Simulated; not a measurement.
A computed series for CuI: response to strain

Take CuI in the zinc blende structure (space group F-43m, No. 216; a = 6.023 Å) as the base. Axes: x, y, z lie along the cube axes.

Strains are applied to the cell and any free atomic positions relax; under biaxial strain the out-of-plane vector relaxes too.

Method: r2SCAN (PAW, no spin-orbit coupling).

Candidates:
(a) biaxial strain −2.08 %, plane normal [111], relaxed out of plane
(b) biaxial strain −0.83 %, plane normal [111], relaxed out of plane
(c) biaxial strain −0.42 %, plane normal [111], relaxed out of plane

**Question.** Order them by out-of-plane strain, highest first.

**Answer.** (a) biaxial strain −2.08 %, plane normal [111], relaxed out of plane (+1.67 %), (b) biaxial strain −0.83 %, plane normal [111], relaxed out of plane (+0.65 %), (c) biaxial strain −0.42 %, plane normal [111], relaxed out of plane (+0.32 %)

No phonon test of stability was made. All final runs are without spin polarisation.
